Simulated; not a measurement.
The reference is MgNi$_{3}$C in the anti-perovskite structure (space group Pm-3m, No. 221; non-magnetic).

```yaml
crystal:
  lattice:
    - [3.77217, 0.00000, 0.00000]
    - [0.00000, 3.77217, 0.00000]
    - [0.00000, 0.00000, 3.77217]
  atoms:
    - { symbol: Mg, position: [0.00000, 0.00000, 0.00000] }
    - { symbol: Ni, position: [0.00000, 0.50000, 0.50000] }
    - { symbol: Ni, position: [0.50000, 0.00000, 0.50000] }
    - { symbol: Ni, position: [0.50000, 0.50000, 0.00000] }
    - { symbol: C, position: [0.50000, 0.50000, 0.50000] }
```

Cartesian axes are those of the cell as printed.

Method: PBEsol, scalar-relativistic without spin-orbit coupling.

For the base:

The pressure comes out as 0.0 GPa.

Now apply this change: uniaxial strain ε_zz = +3.83 %, all other strain components held at zero; the atoms relax in the strained cell.

Problem. What does the calculation give for the energy relative to the base and pressure after the change?

Solution. The energy rises by 16 meV/atom; the pressure (mean of the normal stresses, compression positive) goes from zero to -6.4 GPa.

Without a gap, meshes like the base's 12×12×12 leave anisotropic stresses uncertain by several tenths of a GPa, and small strain energies with them. Whether these cells are dynamically stable was not tested. Seeded moments were not kept for the base. All final runs are without spin polarisation.
